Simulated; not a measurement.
zinc blende InP, (110) cell, strained to GaAs (held in plane at the lattice of GaAs) (the substrate's cell is 0.1 % off cubic on its mesh, so the two in-plane strains differ): strain -3.55 and -3.64 % in plane, +2.76 % along the normal after relaxing.

```
CELL_PARAMETERS angstrom
      4.06417     0.00000     0.00000
      0.00000     5.74176     0.00000
      0.00000     0.00000     4.32985
ATOMIC_POSITIONS crystal
  In 0.00000 0.99408 0.00000
  P  0.50000 0.25592 0.00000
  In 0.50000 0.49408 0.50000
  P  0.00000 0.75592 0.50000
```

Methods: PBE (plane waves to 420 eV, PAW); r2SCAN (plane waves to 500 eV, PAW); PBE with spin-orbit coupling (plane waves to 420 eV, PAW); HSE06 (plane waves to 420 eV, PAW); HSE06 with spin-orbit coupling (plane waves to 420 eV, PAW). Geometries and values that name no level are of the first. Values not marked SOC have no spin–orbit coupling; PBE gaps are too small against experiment. Its k-point mesh 8×6×7, Fermi–Dirac width 0.01 eV. HSE06 ran on meshes of its own (5×4×5, 4×3×4); its edges and gaps are taken over the mesh and over extra points off it, mostly where PBE has its edges.

All levels ran on one geometry.

```
level       mesh  gap (eV)  valence edge over the mean potential (eV)  conduction edge (eV)
---------  -----  --------  -----------------------------------------  --------------------
PBE        8×6×7      0.47                                       3.79                  4.26
r2SCAN     8×6×7      0.89                                       3.62                  4.51
HSE06      5×4×5      1.22                                       3.38                  4.60
PBE+SOC    8×6×7      0.46                                       3.80                  4.26
HSE06+SOC  4×3×4      1.22                                       3.39                  4.61
```
